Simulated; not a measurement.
We look at the surface energy of the Be(0001) slab, the mean of its two faces. Reaction: 12 Be (hcp) → cell A.

Cell A: a slab of Be (hcp, P6₃/mmc) cut along (0001), 12 atoms, hexagonal cell of 2.26 Å (4.4 Å²), symmetry P-3m1, 19.8 Å thick under 16 Å of vacuum, in-plane vectors held at the crystal's; planes from bottom to top: Be × 12; all atoms within 0.5 Å of the crystal's sites, so no reconstruction; spin state with PBE: run without spin, k-point mesh 23×23×1.
```yaml
crystal:
  lattice:
    - [2.26413, 0.00000, 0.00000]
    - [1.13207, 1.96080, 0.00000]
    - [0.00000, 0.00000, 35.46772]
  atoms:
    - { symbol: Be, position: [0.66667, 0.66667, 0.22137] }
    - { symbol: Be, position: [0.00000, 0.00000, 0.27301] }
    - { symbol: Be, position: [0.66667, 0.66667, 0.32378] }
    - { symbol: Be, position: [0.00000, 0.00000, 0.37429] }
    - { symbol: Be, position: [0.66667, 0.66667, 0.42460] }
    - { symbol: Be, position: [0.00000, 0.00000, 0.47488] }
    - { symbol: Be, position: [0.66667, 0.66667, 0.52512] }
    - { symbol: Be, position: [0.00000, 0.00000, 0.57540] }
    - { symbol: Be, position: [0.66667, 0.66667, 0.62571] }
    - { symbol: Be, position: [0.00000, 0.00000, 0.67622] }
    - { symbol: Be, position: [0.66667, 0.66667, 0.72699] }
    - { symbol: Be, position: [0.00000, 0.00000, 0.77863] }
```

Reference: Be (hcp, P6₃/mmc), 2 atoms in the cell, a perfect crystal on lattice vectors that match the other cells', k-point mesh 23×23×13 on the run's own vectors.

All numbers come from an electronic-structure code, plane waves with PAW, the program's default PAW set, cutoff 420 eV. The structures are at rest with PBE, within the held lattices. Neutral cells; Fermi-Dirac smearing of at most 0.10 eV in the solids, energies taken to zero width. A dispersion term (D3(BJ), or D4 for r2SCAN) was computed beside these levels and is taken off wherever the name lacks it. Static lattices, no vibrational contributions. The structures are the rest points that the relaxations reached, not proven lowest. Values are for these cell sizes.

**Question.** What value does PBE give?

**Answer.** 1.80 J/m², for 12 Be (hcp) → cell A.
